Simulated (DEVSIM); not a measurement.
Structure: Ti/HfO2/n-Si capacitor, at 300 K.

| layer (left to right) | material | thickness (nm) | Nd (cm⁻³) |
|---|---|---|---|
| 1 | HfO2 | 12.0 | - |
| 2 | Si | 650 | 7.8e17 |

Metal gate on the left, work function 4.33 eV. Fixed charge at the semiconductor interface 0 cm⁻² (in units of +e); no interface traps.

This is a model device: material constants are rounded textbook-type values typed into the input, and sizes, dopings and lifetimes were drawn at random. Values at 300 K.

| parameter | HfO2 | Si |
|---|---|---|
| gap (eV) | 5.7 | 1.124 |
| affinity (eV) | 2.5 | 4.05 |
| permittivity | 22 | 11.7 |
| Nc (cm⁻³) | - | 2.86e19 |
| Nv (cm⁻³) | - | 3.1e19 |

Simulated with DEVSIM: 1D Poisson equation in equilibrium, Boltzmann statistics, complete ionisation; no quantum confinement or tunnelling. Metal contacts follow the ideal Schottky-Mott rule: no Fermi-level pinning, no interface dipoles.

The HfO2 thickness was swept, all else fixed.

```json
[
 {"HfO2 thickness (μm)": "0.0048", "capacitance of the dielectric stack (μF/cm²)": "4.06", "threshold voltage (band bending 2φF) (V)": "[?]", "minimum of the low-frequency capacitance (μF/cm²)": "[?]"},
 {"HfO2 thickness (μm)": "0.0066", "capacitance of the dielectric stack (μF/cm²)": "2.95", "threshold voltage (band bending 2φF) (V)": "-0.92", "minimum of the low-frequency capacitance (μF/cm²)": "0.263"},
 {"HfO2 thickness (μm)": "0.0084", "capacitance of the dielectric stack (μF/cm²)": "2.32", "threshold voltage (band bending 2φF) (V)": "-0.96", "minimum of the low-frequency capacitance (μF/cm²)": "0.259"},
 {"HfO2 thickness (μm)": "0.01", "capacitance of the dielectric stack (μF/cm²)": "1.95", "threshold voltage (band bending 2φF) (V)": "-1.00", "minimum of the low-frequency capacitance (μF/cm²)": "0.252"},
 {"HfO2 thickness (μm)": "0.012", "capacitance of the dielectric stack (μF/cm²)": "1.62", "threshold voltage (band bending 2φF) (V)": "-1.05", "minimum of the low-frequency capacitance (μF/cm²)": "0.246"},
 {"HfO2 thickness (μm)": "0.014", "capacitance of the dielectric stack (μF/cm²)": "1.39", "threshold voltage (band bending 2φF) (V)": "-1.10", "minimum of the low-frequency capacitance (μF/cm²)": "0.241"}
]
```

### Question
What belongs in the gaps?

### Answer

- 0.0048, threshold voltage (band bending 2φF) (V): -0.87
- 0.0048, minimum of the low-frequency capacitance (μF/cm²): 0.274
